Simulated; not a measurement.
# Thermal expansion of CuCl (zinc blende, F-43m)

Method: quasi-harmonic lattice dynamics, PBEsol functional, plane-wave PAW; phonon mesh 4×4×4, k mesh 8×8×8. Dynamical quadrupoles are not included in the interpolation of the phonons between the solved wave vectors.

```
T (K)  α_L (10⁻⁶/K)  C_P (J/mol/K)  bulk modulus B_T (GPa)     γ
-----  ------------  -------------  ----------------------  ----
100             2.1           34.2                    56.5  0.23
200             9.7           44.8                    51.1  0.75
300            14.0           48.0                    46.1  0.92
500            22.3           50.9                    37.7  1.18
```

```
Quantity                                          Value
---------------------------------------  --------------
conventional lattice constants at 300 K     a = 5.311 Å
entropy at 300 K                         82.8 J/(mol K)
adiabatic bulk modulus at 300 K                46.6 GPa
bulk modulus without vibrations                62.8 GPa
zero-point volume expansion                      0.74 %
```

Computed at 300 K against measurement: lattice constant a 5.311 computed, 5.420 measured Å (-2.0 %; arXiv:1206.3780).  

Values include zero-point motion; explicit anharmonicity at fixed volume is left out.

No phase change or melting is allowed for: the numbers belong to this structure as given.

The PAW data sets were generated under PBE and serve the other functionals too.
